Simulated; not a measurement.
Step 5 of the relaxation of Al interstitial in TiAl (P4/mmm), charge 0: positions (Å) and forces (eV/Å). All values below come from PBE, PAW (plane waves to 420 eV). 4×4×5 shifted k-points, no spin polarisation. The relaxation began from host sites. No random moves were made, so the site's symmetry is held. Other starts of this defect can end lower.

```
37
Lattice="8.4676 0.0000 0.0000 0.0000 8.4676 0.0000 0.0000 0.0000 8.1530" Properties=species:S:1:pos:R:3:forces:R:3 pbc="T T T"
Ti     1.2878     1.4113     2.4266   -0.0649    0.0000    0.0309
Al    -0.2014    -0.1459     0.0000   -0.0147    0.0961    0.0000
Ti     1.2878     1.4113     5.7264   -0.0649    0.0000   -0.0309
Al    -0.1036    -0.1038     4.0765    0.0147    0.0098    0.0000
Ti     1.4364     4.1832     1.9460    0.0173    0.0148   -0.0275
Al    -0.2014     2.9685     0.0000   -0.0147   -0.0961    0.0000
Ti     1.4364     4.1832     6.2069    0.0173    0.0148    0.0275
Al    -0.1036     2.9263     4.0765    0.0147   -0.0098    0.0000
Ti     1.4364     7.1070     1.9460    0.0173   -0.0148   -0.0275
Al    -0.0126     5.6451     0.0000   -0.0071    0.0000    0.0000
Ti     1.4364     7.1070     6.2069    0.0173   -0.0148    0.0275
Al     0.0607     5.6451     4.0765    0.0173    0.0000    0.0000
Ti     4.0760     1.4113     1.8818   -0.0142    0.0000   -0.0874
Al     3.1831    -0.3893     0.0000   -0.0196   -0.0234    0.0000
Ti     4.0760     1.4113     6.2712   -0.0142    0.0000    0.0874
Al     2.8492    -0.0381     4.0765   -0.0028    0.0039    0.0000
Ti     4.2857     4.2601     2.1802   -0.0229   -0.0348    0.0349
Al     3.1831     3.2118     0.0000   -0.0196    0.0234    0.0000
Ti     4.2857     4.2601     5.9727   -0.0229   -0.0348   -0.0349
Al     2.8492     2.8607     4.0765   -0.0028   -0.0039    0.0000
Ti     4.2857     7.0301     2.1802   -0.0229    0.0348    0.0349
Al     2.8372     5.6451     0.0000    0.0020    0.0000    0.0000
Ti     4.2857     7.0301     5.9727   -0.0229    0.0348   -0.0349
Al     2.7688     5.6451     4.0765   -0.0138    0.0000    0.0000
Ti     6.9914     1.4113     2.0421   -0.0596    0.0000    0.0810
Al     5.6811    -0.0162     0.0000   -0.0218   -0.0115    0.0000
Ti     6.9914     1.4113     6.1108   -0.0596    0.0000   -0.0810
Al     5.6053     0.0539     4.0765   -0.0166    0.0088    0.0000
Ti     7.0546     4.2604     2.0930    0.0368   -0.0354   -0.0302
Al     5.6811     2.8387     0.0000   -0.0218    0.0115    0.0000
Ti     7.0546     4.2604     6.0600    0.0368   -0.0354    0.0302
Al     5.6053     2.7686     4.0765   -0.0166   -0.0088    0.0000
Ti     7.0546     7.0297     2.0930    0.0368    0.0354   -0.0302
Al     5.6266     5.6451     0.0000   -0.0217    0.0000    0.0000
Ti     7.0546     7.0297     6.0600    0.0368    0.0354    0.0302
Al     5.7019     5.6451     4.0765    0.0065    0.0000    0.0000
Al     1.6691     1.4113     0.0000    0.2908    0.0000    0.0000
```

The cell's energy here lies 0.075 eV above the relaxed end, reached after 7 steps.
